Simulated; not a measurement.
# Seebeck coefficient of heavily doped n-type InP (F-43m)

InP (F-43m), n-type; conventional cell a = b = c = 5.8783 Å, α = β = γ = 90.00°. These are PBEsol, rigid bands (plane waves, PAW, scalar-relativistic) values and carry that method's errors. Geometry: cell and atoms relaxed with PBEsol. Sums run over bands interpolated from the self-consistent mesh; computed gap 0.57 eV. |S| is the size of the Seebeck coefficient, averaged over directions. Temperature 300 K; every row lies over 1.5 times the effective density of states N_c. For a degenerate gas in one parabolic band with a constant relaxation time, |S| = π²k_B²T·m*/(eħ²(3π²n)^(2/3)), a line through zero in x = (n/10¹⁹ cm⁻³)^(-2/3) with slope 650 μV/K × m*/mₑ.

| electron density (cm⁻³) | x | |S| (μV/K) |
|---|---|---|
| 1e18 | 4.642 | ? |
| 3e18 | 2.231 | 79 |
| 1e19 | 1.000 | 43 |
| 3e19 | 0.481 | 27 |
| 1e20 | 0.215 | 18 |

Fit |S| of the 4 rows that show it with a straight line. With u = x - 1.0, the rows have u = 1.2310, 0.0000, -0.5190, -0.7850. Means: u -0.018250, |S| 41.8. About the means, the sum of products is 72.154 and the sum of squares of u is 2.3996; the slope is their ratio. Least squares gives |S| = 42.3 + 30.07·u. Residuals (row less fit): -0.3, 0.7, 0.3, -0.7; standard error 0.8 (degrees of freedom: 2). The slope gives m* ≈ 30.1/650 = 0.046 mₑ, and the line's value at x = 0 is 12 μV/K, where the simple form has zero.

Task: Estimate the missing |S| (x = 4.642); what did the run itself give?

Result: u = 3.6420, so |S| = 42.3 + 30.07 × 3.6420 = 151.8 μV/K. The calculation gives 135 μV/K, 16.8 μV/K below the prediction (14.4 % of the range of |S| in the table). The row lies outside the fitted rows, so this is an extrapolation. From the scatter of the fitted rows alone, a prediction at this place has a standard error of 2.0 μV/K, so the miss is 8.4 times that.

Left out, since |S| turns up again there as further valleys or bands fill: 3e20, 1e21 cm⁻³. The withheld row is the least degenerate, at 3.3 times N_c. From the dilute limit the run's density-of-states mass is 0.052 mₑ. Within a few times N_c even one parabolic band lies under the degenerate line, which lowers the slope and lifts the intercept; non-parabolic bands and further valleys enter both too. Series that bend far from a line aren't tabulated. Rigid bands with a gap fixed in temperature, one relaxation time for all states and one kind of carrier; polarons and phonon drag are left out, and so is whether such doping can be reached. Spin-orbit coupling is left out.
